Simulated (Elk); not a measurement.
**Elk run on LiAlO2 (R-3m, 4 atoms in the cell): self-consistent single point**

Method of the run: PBEsol, all-electron FP-LAPW, Elk's shipped species files, APW+lo basis with extra local orbitals run with Elk.

This input was run:

```
tasks
  0

xctype
  22

rgkmax
  8.0

gmaxvr
  16.0

nxlo
  2

lorbcnd
  .true.

rmtscf
  0.84

lmaxi
  3

stype
  0

swidth
  0.0001

scale
  9.400136992

avec
    0.2807639695    0.1620991534    0.9459891426
   -0.2807639695    0.1620991534    0.9459891426
    0.0000000000   -0.3241983068    0.9459891426

sppath
  'species/'

atoms
  3   : nspecies
  'Li.in'   : spfname
  1   : natoms; atposl, bfcmt below
  0.0000000000  0.0000000000  0.0000000000    0.0 0.0 0.0
  'Al.in'   : spfname
  1   : natoms; atposl, bfcmt below
  0.5000000000  0.5000000000  0.5000000000    0.0 0.0 0.0
  'O.in'   : spfname
  2   : natoms; atposl, bfcmt below
  0.2386030000  0.2386030000  0.2386030000    0.0 0.0 0.0
  0.7613970000  0.7613970000  0.7613970000    0.0 0.0 0.0

ngridk
  9 9 9
```

Output, abridged:

```
│ Elk code version 10.2.4 │

All units are atomic (Hartree, Bohr, etc.)

│ Ground-state run starting from atomic densities │

Lattice vectors :
   2.639219776       1.523754248       8.892427533
  -2.639219776       1.523754248       8.892427533
   0.000000000      -3.047508496       8.892427533

Unit cell volume      :    214.5665762
Brillouin zone volume :    1.156052438

Muffin-tin inner radius fraction :   0.1000000000E-01

Nuclei treated as point charges

Species :    1 (Li)
 parameters loaded from : Li.in
 name : lithium
 nuclear charge    :   -3.000000000
 electronic charge :    3.000000000
 atomic mass :    12652.66897
 muffin-tin radius :    1.512000000
 number of radial points in muffin-tin :    297
 atomic positions (lattice), magnetic fields (Cartesian) :
   1 :   0.00000000  0.00000000  0.00000000    0.00000000  0.00000000  0.00000000

Species :    2 (Al)
 parameters loaded from : Al.in
 name : aluminium
 nuclear charge    :   -13.00000000
 electronic charge :    13.00000000
 atomic mass :    49184.33492
 muffin-tin radius :    1.848000000
 number of radial points in muffin-tin :    397
 atomic positions (lattice), magnetic fields (Cartesian) :
   1 :   0.50000000  0.50000000  0.50000000    0.00000000  0.00000000  0.00000000

Species :    3 (O)
 parameters loaded from : O.in
 name : oxygen
 nuclear charge    :   -8.000000000
 electronic charge :    8.000000000
 atomic mass :    29165.12202
 muffin-tin radius :    1.512000000
 number of radial points in muffin-tin :    297
 atomic positions (lattice), magnetic fields (Cartesian) :
   1 :   0.23860300  0.23860300  0.23860300    0.00000000  0.00000000  0.00000000
   2 :  -0.23860300 -0.23860300 -0.23860300    0.00000000  0.00000000  0.00000000

Total number of atoms per unit cell :    4

Spin treatment :
 spin-unpolarised

Number of Bravais lattice symmetries :   12
Number of crystal symmetries         :   12
Crystal has inversion symmetry
Real symmetric eigensolver will be used

k-point grid :      9     9     9
k-point offset :    0.000000000       0.000000000       0.000000000
k-point set is reduced with full crystal symmetry group
Total number of k-points :       85

Muffin-tin radius times maximum |G+k| :    8.000000000
 using average radius
Maximum |G+k| for APW functions       :    5.012531328
Maximum (1/2)|G+k|²                   :    12.56273516
Maximum |G| for potential and density :    16.00000000
 potential will be trimmed for |G| > 2 gkmax
Constant for pseudocharge density :    7
Radial integration step length :    4

G-vector grid sizes :     48    48    48
Number of G-vectors :    14877

Maximum angular momentum used for
 APW functions                      :    8
 outer part of muffin-tin           :    6
 inner part of muffin-tin           :    3

Total nuclear charge    :   -32.00000000
Total core charge       :    8.000000000
Total valence charge    :    24.00000000
Total excess charge     :    0.000000000
Total electronic charge :    32.00000000

Effective Wigner radius, rₛ :    1.169789794

Number of empty states         :   16
Total number of valence states :   28
Total number of core states    :    8

Conduction state local-orbitals added automatically
Total number of local-orbitals :  266

Exchange-correlation functional :     22     0     0
 PBEsol, Phys. Rev. Lett. 100, 136406 (2008)
 gradient requirement :    1
 generalised gradient approximation (GGA)

Smearing type :    0
 Gaussian
Smearing width :   0.1000000000E-03
Effective electronic temperature (K) :    31.57750248

Mixing type :    3
 Broyden mixing, J. Phys. A: Math. Gen. 17, L317 (1984)

Kohn-Sham potential initialised from atomic data

│ Self-consistent loop started │
│ Loop number : 1 │
 total energy                :     -405.431576172
│ Loop number : 2 │
 total energy                :     -405.330994154
RMS change in Kohn-Sham potential (target) :    13.72904735     (  0.1000000000E-05)
Absolute change in total energy (target)   :   0.1005820181     (  0.1000000000E-03)
│ Loop number : 3 │
 total energy                :     -403.777311357
RMS change in Kohn-Sham potential (target) :    9.157535510     (  0.1000000000E-05)
Absolute change in total energy (target)   :    1.578828301     (  0.1000000000E-03)
│ Loop number : 4 │
 total energy                :     -401.551750145
RMS change in Kohn-Sham potential (target) :    3.583396618     (  0.1000000000E-05)
Absolute change in total energy (target)   :    2.620268287     (  0.1000000000E-03)
│ Loop number : 5 │
 total energy                :     -400.585590657
RMS change in Kohn-Sham potential (target) :    1.049040389     (  0.1000000000E-05)
Absolute change in total energy (target)   :    1.621226560     (  0.1000000000E-03)
│ Loop number : 6 │
 total energy                :     -400.268697041
RMS change in Kohn-Sham potential (target) :   0.2381567664     (  0.1000000000E-05)
Absolute change in total energy (target)   :   0.7222002556     (  0.1000000000E-03)
│ Loop number : 7 │
 total energy                :     -400.168150476
RMS change in Kohn-Sham potential (target) :   0.1187483986E-01 (  0.1000000000E-05)
Absolute change in total energy (target)   :   0.2810966291     (  0.1000000000E-03)
│ Loop number : 8 │
 total energy                :     -400.160304773
RMS change in Kohn-Sham potential (target) :   0.6759752760E-02 (  0.1000000000E-05)
Absolute change in total energy (target)   :   0.7811986001E-01 (  0.1000000000E-03)
│ Loop number : 9 │
 total energy                :     -400.152264496
RMS change in Kohn-Sham potential (target) :   0.1744230357E-02 (  0.1000000000E-05)
Absolute change in total energy (target)   :   0.2757024205E-01 (  0.1000000000E-03)
│ Loop number : 10 │
 total energy                :     -400.151891237
RMS change in Kohn-Sham potential (target) :   0.3884001092E-03 (  0.1000000000E-05)
Absolute change in total energy (target)   :   0.7265819565E-02 (  0.1000000000E-03)
│ Loop number : 11 │
 total energy                :     -400.151755842
RMS change in Kohn-Sham potential (target) :   0.1910354460E-03 (  0.1000000000E-05)
Absolute change in total energy (target)   :   0.1951849863E-02 (  0.1000000000E-03)
│ Loop number : 12 │
 total energy                :     -400.151637545
RMS change in Kohn-Sham potential (target) :   0.1812518800E-04 (  0.1000000000E-05)
Absolute change in total energy (target)   :   0.6062594289E-03 (  0.1000000000E-03)
│ Loop number : 13 │
 total energy                :     -400.151624427
RMS change in Kohn-Sham potential (target) :   0.2586621320E-05 (  0.1000000000E-05)
Absolute change in total energy (target)   :   0.1646826238E-03 (  0.1000000000E-03)
│ Loop number : 14 │
 total energy                :     -400.151628981
RMS change in Kohn-Sham potential (target) :   0.8448451246E-06 (  0.1000000000E-05)
Absolute change in total energy (target)   :   0.3661691613E-04 (  0.1000000000E-03)
Convergence targets achieved

│ Loop number : 15 │

Energies :
 Fermi                       :     0.187910250072
 sum of eigenvalues          :     -205.574565499
 electron kinetic            :      400.051419796
 core electron kinetic       :      296.516127413
 Coulomb                     :     -763.364817762
 Coulomb potential           :     -557.684196716
 nuclear-nuclear             :     -81.0108817436
 electron-nuclear            :     -807.023675320
 Hartree                     :      124.669739302
 Madelung                    :     -484.522719404
 xc potential                :     -47.9417885789
 exchange                    :     -35.5127007269
 correlation                 :     -1.32553134543
 total energy                :     -400.151630038

Density of states at Fermi energy :   0.8316846365E-05
 (states/Hartree/unit cell)

Estimated indirect band gap :   0.2382707164
 from k-point     13 to k-point      1
Estimated direct band gap   :   0.2430129786
 at k-point      1

Charges :
 core                        :    8.000000000
 valence                     :    24.00000000
 interstitial                :    5.193102590
 muffin-tins (core leakage)
  species :    1 (Li)
   atom    1                 :    2.061358307     (   0.000000000    )
  species :    2 (Al)
   atom    1                 :    10.77406256     (  0.3091068261E-02)
  species :    3 (O)
   atom    1                 :    6.985738272     (  0.3236161557E-06)
   atom    2                 :    6.985738272     (  0.3236161557E-06)
 total in muffin-tins        :    26.80689741
 total calculated charge     :    31.99956147
 total charge                :    32.00000000
 error                       :   0.4385324268E-03

│ Self-consistent loop stopped │
```

The run converged in 15 iterations. The count includes the last loop, which Elk runs after its targets are met.

The starting cell comes from a database of computed structures (which also holds hypothetical and non-ambient phases and stackings), without a prior relaxation at this level. Values depend on the basis (sphere radii, cutoffs, local orbitals), which need not be converged.

Cost on one core of a shared machine: roughly 4 min.
